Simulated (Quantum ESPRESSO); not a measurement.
A user runs Quantum ESPRESSO on BaYMg₁₄ (Amm2, 16 atoms in the cell) and asks whether the run is sound. The aim is a self-consistent single point with DFT, PBEsol, plane waves, SSSP 1.1.2 efficiency (PBE) pseudopotentials.

Cell that was meant: a = 10.6540 Å, b = 6.6824 Å, c = 6.6824 Å, α = 59.96°, β = 90.00°, γ = 90.00°.

Part of the input:

```fortran
 input_dft = 'pbesol'
/
&ELECTRONS
 conv_thr = 1.0d-3
/
ATOMIC_SPECIES
Ba   137.3270  Ba.pbe-spn-kjpaw_psl.1.0.0.UPF
```

Log, with long lists cut:

```
     file Ba.pbe-spn-kjpaw_psl.1.0.0.UPF: wavefunction(s)  5S 6S renormalized
   [... lines left out ...]
        k(    2) = (   0.1666667  -0.3190534   0.3681212), wk =   0.2133333
        k(    3) = (   0.1666667   0.9571603  -0.3681212), wk =   0.2133333
   [... 15 lines left out ...]

     Dense  grid:   320449 G-vectors     FFT dimensions: ( 125,  80,  80)

     Smooth grid:   113273 G-vectors     FFT dimensions: (  90,  54,  54)

     Initial potential from superposition of free atoms

     starting charge      48.9656, renormalised to      49.0000

     negative rho (up, down):  4.330E-02 0.000E+00
     Self-consistent Calculation

     iteration #  1     ecut=    45.00 Ry     beta= 0.70

     negative rho (up, down):  4.057E-02 0.000E+00

     total energy              =    -974.36314363 Ry
     estimated scf accuracy    <       1.54590888 Ry

     iteration #  2     ecut=    45.00 Ry     beta= 0.70

     negative rho (up, down):  4.059E-02 0.000E+00

     total energy              =    -973.02205116 Ry
     estimated scf accuracy    <      34.64240991 Ry

     iteration #  3     ecut=    45.00 Ry     beta= 0.70

     negative rho (up, down):  4.110E-02 0.000E+00

     total energy              =    -975.47848422 Ry
     estimated scf accuracy    <       1.22324190 Ry

   [... 2 blocks of this kind left out ...]

     iteration #  6     ecut=    45.00 Ry     beta= 0.70
     c_bands:  1 eigenvalues not converged

     negative rho (up, down):  4.309E-02 0.000E+00

     total energy              =    -975.56746670 Ry
     estimated scf accuracy    <       0.03133084 Ry

     iteration #  7     ecut=    45.00 Ry     beta= 0.70

     negative rho (up, down):  4.312E-02 0.000E+00
     End of self-consistent calculation

     the Fermi energy is     4.3266 ev

!    total energy              =    -975.57195317 Ry
     estimated scf accuracy    <       0.00096734 Ry
     smearing contrib. (-TS)   =      -0.00061128 Ry
     internal energy E=F+TS    =    -975.57134188 Ry

     convergence has been achieved in   7 iterations

     negative rho (up, down):  4.312E-02 0.000E+00

     Forces acting on atoms (cartesian axes, Ry/au):

     atom    1 type  1   force =     0.00000000    0.00000000   -0.00060375
     atom    2 type  2   force =     0.00000000    0.00000000   -0.00281996
     atom    3 type  3   force =     0.00000000    0.00000000    0.00239432
     atom    4 type  3   force =     0.00000000   -0.00000000    0.00144972
   [... lines left out ...]
     Total force =     0.008023     Total SCF correction =     0.014929
   [... lines left out ...]

     negative rho (up, down):  4.312E-02 0.000E+00
          total   stress  (Ry/bohr**3)                   (kbar)     P=      -10.56
  -0.00006716   0.00000000   0.00000000           -9.88        0.00        0.00
   0.00000000  -0.00009795   0.00000000            0.00      -14.41        0.00
   0.00000000   0.00000000  -0.00005019            0.00        0.00       -7.38

   JOB DONE.
```

Can these results be used? Check the input.

Only in part: the total energy is close to the sound one and would serve for rough work, but the forces and stress shouldn't be used. The total SCF correction (0.015 Ry/au) is larger than the total force itself (0.008 Ry/au). The doubtful point is a convergence threshold that is too loose. A loop that stops early leaves an energy error of second order in the density error, but errors of first order in forces and stress. The run converged in 7 iterations without an error; against the sound input the free energy rises by 1.0 meV/atom, the pressure goes from -0.89 to -1.06 GPa and the largest force goes from 0.064 to 0.073 eV/Å. The full log also holds: “SCF correction compared to forces is large: reduce conv_thr to get better values”.

An input that runs soundly differs in these lines (not the only fix; some lines may just follow from the change or write a value another way):
```diff
- conv_thr = 1.0d-3
+ conv_thr = 1.0d-10
```

With that input, the run converged in 19 iterations: free energy E − TS -13273.3489 eV; Fermi level (on the code's own zero) 4.32 eV; pressure -0.89 GPa; largest force (vector length) 0.064 eV/Å (DFT, PBEsol, plane waves, SSSP 1.1.2 efficiency (PBE) pseudopotentials).

On the sound input: the starting cell comes from a database of computed structures (which also holds hypothetical and non-ambient phases and stackings), without a prior relaxation at this level.
